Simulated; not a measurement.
SnSe (Cmcm, No. 63, 4 atoms in the cell; start mp-2168; a measured phase of this formula has another space group), treated with PBE0 (plane waves, PAW).

Run with plane-wave cutoff 500 eV, 6×6×6 k mesh, gaussian smearing 0.02 eV, scalar-relativistic PAW data made under PBE.

Cell (relaxed with r²SCAN):

```yaml
crystal:
  lattice:
    - [2.13566, -6.01217, 0.00000]
    - [2.13566, 6.01217, 0.00000]
    - [0.00000, 0.00000, 4.26017]
  atoms:
    - { symbol: Sn, position: [0.12854, 0.87146, 0.25000] }
    - { symbol: Sn, position: [0.87146, 0.12854, 0.75000] }
    - { symbol: Se, position: [0.35316, 0.64684, 0.25000] }
    - { symbol: Se, position: [0.64684, 0.35316, 0.75000] }
```

Q: Predict the band gap.

A: 
- band gap = 1.17 eV (on the SCF k mesh)

Note: cell and atoms aren't relaxed at this level (largest force component 0.05 eV/Å, pressure -0.3 GPa); the cell has widely spaced layers and the level no dispersion term, so their spacing and the moduli can rest on weak binding.

Spin–orbit coupling is not included.

The computed numbers hold no vibrational or temperature effects.

It cost roughly 7 core-minutes of CPU time.

A start named mp-… is a Materials Project structure, which need not be a measured phase.

The program is a quantum-chemistry and plane-wave code.
